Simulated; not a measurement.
The starting structures come from a database of crystals and need not be the phases stable at ambient conditions.

Consider the following.

```
CELL_PARAMETERS angstrom
      7.10155     0.00000     0.00000
      0.00000     7.49917     0.00000
      3.22202     3.74959     3.72133
ATOMIC_POSITIONS crystal
  Ca 0.60890 0.86336 0.27328
  Ca 0.39110 0.13664 0.72672
  H  0.02972 0.35903 0.81752
  H  0.97028 0.64097 0.18248
  H  0.97028 0.17655 0.18248
  H  0.02972 0.82345 0.81752
  C  0.50000 0.60393 0.00000
  C  0.50000 0.39607 0.00000
  Cl 0.86970 0.23803 0.52394
  Cl 0.13030 0.76197 0.47606
  O  0.49274 0.79118 0.77698
  O  0.50726 0.20882 0.22302
  O  0.50726 0.56816 0.22302
  O  0.49274 0.43184 0.77698
  O  0.00000 0.18604 0.00000
  O  0.00000 0.81396 0.00000
```

The cell is taken as given; by r2SCAN it stands under a pressure of -3.3 GPa.

Transport runs along the normal of the first two printed cell vectors.

No gap correction and no spin-orbit coupling; mid-gap is the computed energy nearest the middle.

Task: State the band gap and the smallest decay constant κ at mid-gap according to r2SCAN.

Result: Gap 4.01 eV on a 6×8×8 mesh; κ = 0.479 1/Å, at the zone centre.
